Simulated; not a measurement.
Antifluorite Be2C, treated with r²SCAN (plane waves, PAW).

Numerical settings: plane-wave cutoff 600 eV, 16×16×16 k mesh, finite displacements, scalar-relativistic PAW data made under PBE.

Computed at the level's own relaxed cell.

**Question.** Predict the electronic dielectric constant ε∞ and dielectric constant ε0 (ions relaxed).

**Answer.** 
electronic dielectric constant ε∞: 6.57
dielectric constant ε0 (ions relaxed): 14.5

Computing time: roughly 10 core-minutes.

The program is a code for electronic structure.
